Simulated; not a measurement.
Defect: C vacancy in Be2C (Fm-3m), charge state +2. Method: PBE, PAW (plane waves to 420 eV).

96-site cell at the relaxed PBE lattice, a 2×2×2 k-point mesh shifted by half a step, smearing 0.01 eV, spin-restricted, no finite-size correction. Energies are static. The charge state is imposed; whether it is stable for some Fermi level was not computed. Forms of the defect that were not tried may lie lower.

The only route run: one C atom jumps into the vacancy from a nearby C site; the atom moves 3.00 Å along (0.00, -0.49, 0.49) of the unit cell; the moving atom starts with neighbours 2 Be at 1.82, 4 Be at 1.88, 2 Be at 1.91 Å and ends with 2 Be at 1.82, 4 Be at 1.88, 2 Be at 1.91 Å. Its barrier is 7.09 eV. The saddle point's order was not checked, and it lies on a symmetry element of the cell, where a band can be held. The defect has 12 equivalent sites to jump to, 3.06 Å away. Attempt frequency: take 10 THz as a typical guess.

Task: Estimate the defect's diffusion coefficient at 800 K, how far it wanders in 1 h, and how much an error of 0.1 eV in the barrier would matter.

Result: kT = 0.0689 eV, so each jump happens at Γ = ν exp(−E/kT) = 1.0e13 × exp(−102.85) ≈ 2.2e-32 s⁻¹. For uncorrelated jumps in a cubic host D = z λ² Γ / 6 = 12 × (3.06e-8 cm)² × 2.2e-32 / 6 ≈ 4.1e-47 cm²/s. The root-mean-square distance is √(6Dt) ≈ 9e-15 nm, less than one jump, so the defect is frozen in. An error of 0.1 eV changes D by a factor exp(0.1/kT) ≈ 4.3, and the distance by its square root. This is the isolated defect's own diffusivity; trapping, its concentration and zero-point motion are left out.
